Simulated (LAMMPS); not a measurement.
LAMMPS 22 Jul 2025, classical MD, EAM (Finnis-Sinclair form) (Al_mm.eam.fs): Al, 2916 atoms.

| Property | Value |
|---|---|
| task | MD, nve |
| potential | EAM (Finnis-Sinclair form), Al_mm.eam.fs |
| copies of the repeat unit | 9×9×9 |
| shape (slab and sphere leave vacuum in the box) | bulk |
| steps | 2000 |
| timestep | 2 fs |
| thermo | 50 |
| newton | on (default) |
| atom_modify sort (bins of 2 Å where set) | 1000 (default) |
| comm_style | brick (default) |
| box | 36.5 × 36.5 × 36.5 Å |
| start | generated fcc lattice, warmed in an untimed run |

All runs start from one configuration, warmed at this fixed volume for 1000 steps under a thermostat at 100 K. The run at a skin of 2 Å has a mean temperature of 98.5 K and a mean pressure of 0.3 GPa.

Each setting ran once; only counts and results are compared.

With neigh_modify every 1 delay 0 check yes, skins of 0.1, 0.3, 0.5, 1, 1.5, 2, 3 Å were run. Further schedules:
- skin 1 Å, every 1 delay 10 check yes
- skin 2 Å, every 100 delay 0 check no
- skin 0.3 Å, every 10 delay 0 check yes
- skin 0.3 Å, every 20 delay 0 check no
- skin 1 Å, every 10 delay 0 check yes
- skin 0.3 Å, every 100 delay 0 check no
- skin 2 Å, every 10 delay 0 check yes

A schedule rebuilds too seldom if it shows a dangerous build, rebuilds less often than the check at every step does at that skin, or fails.

Name the settings that rebuild less often than the motion of the atoms asks.

With the check at every step the rebuilds are 516 at 0.1 Å, 189 at 0.3 Å, 110 at 0.5 Å, 0 at 1 Å, 0 at 1.5 Å, 0 at 2 Å, 0 at 3 Å. Too seldom: skin 0.3 Å, every 10 delay 0 check yes; skin 0.3 Å, every 20 delay 0 check no; skin 0.3 Å, every 100 delay 0 check no.

```tsv
setting	rebuilds	dangerous builds	list entries an atom	change of the total energy (meV/atom)
skin 0.1 Å, every 1 delay 0 check yes	516	—	38.9	under 0.001
skin 0.3 Å, every 1 delay 0 check yes	189	—	39.0	under 0.001
skin 0.5 Å, every 1 delay 0 check yes	110	—	40.7	under 0.001
skin 1 Å, every 1 delay 0 check yes	0	—	46.8	under 0.001
skin 1.5 Å, every 1 delay 0 check yes	0	—	67.3	under 0.001
skin 2 Å, every 1 delay 0 check yes	0	—	72.1	under 0.001
skin 3 Å, every 1 delay 0 check yes	0	—	106	under 0.001
skin 1 Å, every 1 delay 10 check yes	0	0	46.8	under 0.001
skin 2 Å, every 100 delay 0 check no	20	not counted	72.2	under 0.001
skin 0.3 Å, every 10 delay 0 check yes	129	58	39.0	under 0.001
skin 0.3 Å, every 20 delay 0 check no	100	not counted	39.0	under 0.001
skin 1 Å, every 10 delay 0 check yes	0	0	46.8	under 0.001
skin 0.3 Å, every 100 delay 0 check no	20	not counted	39.0	under 0.001
skin 2 Å, every 10 delay 0 check yes	0	0	72.1	under 0.001
```

Where the energy changes as in the checked runs, the late rebuilds cost nothing that shows in this run. List entries are as LAMMPS prints them (Ave neighs/atom).
